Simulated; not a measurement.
**Nb, alloy series**

Take Nb in the bcc (W type) structure (space group Im-3m, No. 229; a = 3.271 Å) as the base.

The other end (x = 1) is Y in the bcc (W type) structure (space group Im-3m, No. 229; a hypothetical phase, not in the database extracts checked): 31.37 Å³/atom, gap zero; this end may not be an ambient phase.

Y replaces a fraction x of Nb; each row is one arrangement (x, atoms in the cell, starting space group or random), fully relaxed.

Calculations: Kohn–Sham DFT with the PBEsol functional, run with PAW and 420 eV plane waves, without spin-orbit coupling.

Notes on the quantities. mixing energy: to 0.01 eV only: unlike meshes or grids; against an end that may be hypothetical; deviation of the volume from the linear: Vegard-type) interpolation.

| variant | shortest interatomic distance | mixing energy | deviation of the volume from the linear | density |
|---|---|---|---|---|
| base | 2.833 Å | – | – | 8.81 g/cm³ |
| x(Y) = 0.25, 4 atoms, Fm-3m | 2.937 Å | +0.32 eV/atom | -7.0 % | 7.83 g/cm³ |
| x(Y) = 0.5, 2 atoms, Pm-3m | 3.076 Å | +0.52 eV/atom | -8.3 % | 6.74 g/cm³ |
| x(Y) = 0.75, 4 atoms, P4/mmm | 3.329 Å | +0.21 eV/atom | -6.5 % | 5.72 g/cm³ |
| x(Y) = 0.75, 4 atoms, P2/m | 3.074 Å | +0.20 eV/atom | -6.0 % | 5.69 g/cm³ |

These are small ordered cells, not random alloys; other orderings at the same x differ. No phonon test of stability was made. The final runs are not spin-polarised. YNb3, Y and YNb have a high density of states at the Fermi level and may be magnetic at this level. Under x(Y) = 0.75, 4 atoms, P4/mmm and x(Y) = 0.75, 4 atoms, P2/m the cell changed shape so far that it is another structure.
